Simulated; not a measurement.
**CdGa2Se4, response to strain**

Take CdGa$_{2}$Se$_{4}$ (space group I-4, No. 82) as the base.

```xyz
7
Lattice="-2.8631 2.8631 5.3905 2.8631 -2.8631 5.3905 2.8631 2.8631 -5.3905" Properties=species:S:1:pos:R:3 pbc="T T T"
Se     1.5862     1.4632     1.5078
Se     1.4632     4.1401    -1.5078
Se     1.2769     1.3999     6.8983
Se     1.3999    -1.2769     3.8827
Ga     0.0000     2.8631     2.6952
Ga     0.0000     0.0000     5.3905
Cd     0.0000     0.0000     0.0000
```

Strains are applied to the cell and any free atomic positions relax.

Method: PBEsol (plane waves to 420 eV, PAW, spin-orbit coupling left out).

Notes on the quantities. energy relative to the base: free energy F.

```csv
isotropic strain (%),energy relative to the base (meV/atom)
-3,26.6
-2.25,?
-1.5,6.2
-0.75,1.5
0,0.0
```

**Question.** Fit ΔE = Aε² + Bε³ (ε in %) to the rows shown and predict the withheld row.

**Answer.** Least squares on the printed values gives A = 2.56 and B = -0.13 meV/atom (largest residual 0.0 meV/atom); this predicts 14.5 meV/atom, and the run gives 14.5 meV/atom, in agreement.

No phonon test of stability was made.

The program is a code for electronic structure.
